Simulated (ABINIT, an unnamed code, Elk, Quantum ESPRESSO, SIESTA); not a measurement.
# One structure in several programs: MgSe (F-43m, 2 atoms in the cell)

Self-consistent single point.

```
MgSe
1.0
    0.00000     2.96893     2.96893
    2.96893     0.00000     2.96893
    2.96893     2.96893     0.00000
Mg Se
1 1
Cartesian
  0.00000   0.00000   0.00000
  1.48446   1.48446   1.48446
```

Shared settings, as the unnamed code writes them: kpoints.mp_grid.grid = 7 7 7; magnetization.spin_orbit = true; scf.occupations.method = fixed. Potentials and cutoffs stand in the table.

```json
[
 {"code": "ABINIT", "model": "PBEsol, spin-orbit coupling, norm-conserving pseudopotentials (PseudoDojo nc-fr-04 PBEsol standard)", "pressure (GPa)": "0.02", "gap on the mesh (eV)": "2.385", "cutoff": "43 Ha"},
 {"code": "SIESTA", "model": "GGA PBEsol with spin-orbit coupling, numerical atomic orbitals DZP, PseudoDojo PBEsol fully relativistic norm-conserving potentials (rewritten from UPF to PSML)", "pressure (GPa)": "–", "gap on the mesh (eV)": "2.579", "cutoff": "grid 300 Ry"},
 {"code": "Quantum ESPRESSO", "model": "PBEsol, spin-orbit coupling, PseudoDojo fully relativistic norm-conserving (PBESOL) pseudopotentials", "pressure (GPa)": "-0.02", "gap on the mesh (eV)": "2.385", "cutoff": "90 Ry"},
 {"code": "unnamed code", "model": "PBEsol with spin-orbit coupling, PAW files made with PBE", "pressure (GPa)": "-0.03", "gap on the mesh (eV)": "2.391", "cutoff": "420 eV"},
 {"code": "Elk", "model": "PBEsol, spin-orbit coupling in second variation, all-electron FP-LAPW, Elk's shipped species files, APW+lo basis with extra local orbitals", "pressure (GPa)": "–", "gap on the mesh (eV)": "2.340", "cutoff": "rgkmax 7.5"}
]
```

A dash marks a value that a program does not give, or that is left out as unsure.

Gaps are read on the mesh.

The spread over the programs that give each value: pressure within 0.05 GPa; gap on the mesh within 0.239 eV.

SIESTA uses small atom-centred bases, whose incompleteness enters pressures, forces and empty levels differently from a plane-wave cutoff. Elk treats all electrons, but the usual bases taken here (sphere radii, linearisation, local orbitals, empty states) were not tested for convergence, so the values are no reference for the others. The unnamed code's pressure is given at a fixed set of plane waves, as the other plane-wave codes print theirs. In the gap, SIESTA (by 0.193) lies more than 0.12 eV from the median of the plane-wave programs.

The starting cell comes from a database of computed structures (which also holds hypothetical and non-ambient phases and stackings), without a prior relaxation at this level.

Left out of this page: FLEUR (with a known weakness of the program).

Keys are those of the unnamed code.
